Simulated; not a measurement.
Starting geometry of a relaxation of a model of amorphous Hf10Si10O40 on rock-salt TiN (001), as a machine-learned potential (CHGNet) left it. It is a model cell: composition and starting density were chosen by hand.

```
Hf5Ti18N18O20Si5
1.0
    9.00904     0.00000     0.00000
    0.00000     9.00904     0.00000
    0.00000     0.00000    19.32580
N Ti Hf Si O
36 36 10 10 40
Cartesian
  0.20300   0.09362   0.31041
  0.18088   3.07884   0.30537
  0.21222   6.12539   0.11719
  3.25416   0.12512   0.11338
  3.22970   3.13452   0.35146
  3.22824   6.08548   0.30705
  6.19513   0.07418   0.38172
  6.25372   3.12158   0.32311
  6.18113   6.06487   0.34605
  1.71604   1.57717   2.33972
  1.69632   4.59647   2.35390
  1.71448   7.60205   2.37746
  4.71438   1.58689   2.40548
  4.71716   4.58775   2.40256
  4.70589   7.59561   2.36913
  7.71695   1.57926   2.38384
  7.72753   4.59011   2.36583
  7.71831   7.58755   2.35162
  0.20623   0.06204   4.52197
  0.20268   3.06223   4.52061
  0.21038   6.08179   4.45699
  3.20760   0.05801   4.48650
  3.21572   3.06987   4.51101
  3.21302   6.07680   4.54353
  6.21323   0.07094   4.56518
  6.21459   3.04882   4.55610
  6.21476   6.07037   4.55934
  1.69915   1.56974   6.54271
  1.70135   4.55315   6.52758
  1.70110   7.52285   6.72287
  4.65409   1.52209   6.65353
  4.72960   4.56427   6.59522
  4.73008   7.52207   6.60262
  7.75072   1.52793   6.75232
  7.71451   4.56291   6.52281
  7.70204   7.54119   6.56820
  1.68017   1.66581   0.29934
  1.75472   4.56970   0.32606
  1.74216   7.64341   0.34326
  4.79024   1.67356   0.34321
  4.70599   4.61157   0.42211
  4.75435   7.56364   0.34124
  7.74922   1.54018   0.19310
  7.68522   4.55138   0.40321
  7.62608   7.62438   0.30007
  0.19996   0.08976   2.38596
  0.20253   3.06624   2.40030
  0.21130   6.10728   2.34503
  3.22148   0.09150   2.35846
  3.21144   3.08019   2.41516
  3.20579   6.10527   2.41602
  6.21801   0.09534   2.43219
  6.22885   3.06141   2.43818
  6.21430   6.09909   2.43652
  1.70599   1.55705   4.47211
  1.70601   4.58158   4.45574
  1.70696   7.57395   4.50131
  4.71340   1.56509   4.52574
  4.73004   4.57384   4.51171
  4.71434   7.56910   4.50475
  7.71624   1.56542   4.53752
  7.70910   4.56976   4.47406
  7.71423   7.57377   4.48451
  0.21585   0.03896   6.57243
  0.23441   3.09799   6.55448
  0.18463   6.04590   6.50016
  3.16752   0.01438   6.53481
  3.14873   3.11895   6.52675
  3.26614   6.01748   6.59885
  6.20933   8.97174   6.58281
  6.20887   3.10878   6.65329
  6.24648   6.02505   6.66172
  7.20302   5.98947  14.08723
  7.84341   1.52338   8.89509
  5.88624   8.95438  11.05681
  0.40587   6.37001  17.38667
  3.28825   0.20995  17.38911
  1.68384   7.55514   8.94966
  4.44392   1.50898   8.73768
  0.80331   4.55334  12.30626
  6.06883   5.85122  10.85254
  4.03154   4.70583  14.22443
  5.15970   2.99831  11.64611
  8.27009   4.88843   9.24284
  6.25229   1.88826  16.77364
  6.10479   7.14709  16.47208
  0.04205   7.53661  11.78986
  8.22847   3.79090  15.38939
  6.49714   0.32169  14.27595
  8.67417   1.35565  12.42179
  3.10569   4.48804   9.67846
  1.91879   3.27440  16.55970
  0.26160   6.00241   8.59523
  4.55254   1.60742  10.89940
  2.36104   5.17518  13.41300
  7.41385   7.09273  17.45251
  8.76686   3.37508   8.81479
  7.63477   1.34979  11.11450
  5.59909   8.90380  13.03075
  5.59525   5.84209  15.55831
  1.50655   4.59730  17.47520
  1.78967   7.77814  17.38671
  0.65514   2.59923  12.47633
  2.07062   1.86125  17.38083
  3.07014   5.89350   8.85002
  1.23287   7.00113  10.86106
  7.80815   1.17068  13.82083
  7.49518   7.53972  11.19932
  8.42410   5.40376  15.78236
  7.47114   1.21382  17.58012
  6.17362   0.20606   9.00267
  5.69070   5.59627  12.90214
  8.89997   6.47803  13.05309
  6.13247   2.72089   8.64443
  3.12645   8.96776   8.74129
  4.87027   7.33402  10.71032
  3.22479   3.16094   8.72763
  7.94720   4.09728  13.78535
  6.90584   7.90682  15.08603
  1.89792   4.31250  10.70883
  0.21531   0.02529   8.78290
  6.87268   3.30625  16.16342
  4.52833   4.38458  10.64222
  4.83078   1.80691  17.59676
  4.84977   7.88122  17.16810
  3.24297   3.68408  15.71242
  5.70018   1.13590  15.40166
  8.13790   4.92346  10.91890
  0.52786   8.98593  12.32909
  6.73224   5.48884   8.93608
  0.58950   2.97341  15.60794
  4.39799   3.13300  13.08985
```

Calculation: PBE, scalar-relativistic without spin-orbit coupling (plane waves to 420 eV, PAW). Sampling: a 2×2×1 Γ-centred mesh; Fermi-Dirac width 0.1 eV; no spin polarisation. The cell may change along c alone.

Bonds are counted up to N-N 1.70 Å, N-Ti 2.44 Å, N-Hf 2.71 Å, N-Si 2.18 Å, N-O 1.64 Å, Ti-Ti 3.12 Å, Ti-Hf 3.23 Å, Ti-Si 2.78 Å, Ti-O 2.49 Å, Hf-Hf 3.34 Å, Hf-Si 2.89 Å, Hf-O 2.68 Å, Si-Si 2.60 Å, Si-O 2.04 Å, O-O 1.58 Å. Two cations that share two anions don't count as bonded, nor two that share one unless they lie closer than Ti-Ti 3.04 Å, Ti-Hf 3.15 Å, Ti-Si 2.71 Å, Hf-Hf 3.25 Å, Hf-Si 2.81 Å, Si-Si 2.38 Å.

**Question.** What does the relaxation do?

**Answer.** The energy falls by 12 meV/atom in 18 steps, and the largest force component goes from 1.55 to 0.026 eV/Å. Self-consistency was reached. The volume changes by +1.9 %, to 1598.5 Å³ (the energy change holds a step of up to some meV/atom where a fresh plane-wave basis is taken at the new cell). Stress components of up to 2.5 GPa stay. Mean coordination at one set of cut-offs (metal atoms count anions alone where O, N, F or Cl are present; crystal and film together): N 5.64 to 5.64, Ti 5.92 to 5.89, Hf 5.70 to 5.60, Si 3.90 to 4.00 (the gain is a contact with a metal atom, not a further O or N), O 2.65 to 2.60.

**Question.** Which 6 atoms move most, and how (Å, apart from the cell's own change and a common shift)?

**Answer.** 
```
atom     dx     dy     dz
----  -----  -----  -----
O118  -0.27  -0.01   0.21
O122   0.03   0.09   0.26
O120  -0.06   0.02  -0.21
Hf80   0.08   0.06  -0.20
O94    0.19   0.08  -0.07
Si83   0.10   0.16  -0.09
```
